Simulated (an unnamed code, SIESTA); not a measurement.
**GaNi₄Ge₃ (R3, 8 atoms in the cell) computed with different codes at matched settings**

Self-consistent single point in the non-magnetic state.

```
CELL_PARAMETERS angstrom
      3.30112     1.90590     2.73940
     -3.30112     1.90590     2.73940
      0.00000    -3.81181     2.73940
ATOMIC_POSITIONS crystal
  Ga 0.34352 0.34352 0.34352
  Ni 0.64155 0.64155 0.64155
  Ni 0.35987 0.86109 0.13636
  Ni 0.13636 0.35987 0.86109
  Ni 0.86109 0.13636 0.35987
  Ge 0.65439 0.16090 0.84230
  Ge 0.84230 0.65439 0.16090
  Ge 0.16090 0.84230 0.65439
```

Shared settings, as the unnamed code writes them: kpoints.mp_grid.grid = 4 4 4; magnetization.spin_orbit = true; scf.occupations.method = gaussian; scf.occupations.width = 0.05 eV. Potentials and cutoffs stand in the table.

```tsv
code	model	pressure (GPa)	largest force (eV/Å)	cutoff
SIESTA	GGA PBEsol with spin-orbit coupling, numerical atomic orbitals DZP, PseudoDojo PBEsol fully relativistic norm-conserving potentials (rewritten from UPF to PSML)	–	0.232	grid 400 Ry
unnamed code	PBEsol with spin-orbit coupling, PAW files made with PBE	-5.63	0.084	default
```

Size of the force on each atom (eV/Å): Sizes of forces hide their directions.

```csv
code,Ga1,Ni2,Ni3,Ni4,Ni5,Ge6,Ge7,Ge8
SIESTA,0.086,0.023,0.087,0.087,0.087,0.232,0.232,0.232
unnamed code,0.003,0.084,0.021,0.021,0.021,0.039,0.039,0.039
```

A dash marks a value that a program does not give, or that is left out as unsure.

The spread over the programs that give each value: largest force within 0.148 eV/Å.

SIESTA uses small atom-centred bases, whose incompleteness enters pressures, forces and empty levels differently from a plane-wave cutoff.

The shared mesh is coarse (it stands for a supercell whose shortest vector is 19 Å), so the values are not converged in it.

The starting cell comes from a database of computed structures (which also holds hypothetical and non-ambient phases and stackings), without a prior relaxation at this level.

Keys are those of the unnamed code.
